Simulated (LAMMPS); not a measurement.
Symmetric tilt boundaries about [111] in Ni (fcc) at 0 K, each the lowest of many starting structures.

Method: classical force field (static), pair style eam/alloy, file CuNi.eam.alloy, run in LAMMPS.

```tsv
rotation (°)	energy	Σ	excess volume	plane
13.2	0.884 J/m²	57	0.20 Å	(7-81)
21.8	1.08 J/m²	21	0.29 Å	(4-51)
27.8	1.20 J/m²	13	0.32 Å	(52-7)
32.2	1.18 J/m²	39	0.29 Å	(5-72)
38.2	1.15 J/m²	7	0.24 Å	(41-5)
42.1	1.18 J/m²	93	0.25 Å	(7 -11 4)
46.8	1.19 J/m²	19	0.24 Å	(71-8)
50.6	1.20 J/m²	37	0.24 Å	(10 1 -11)
```
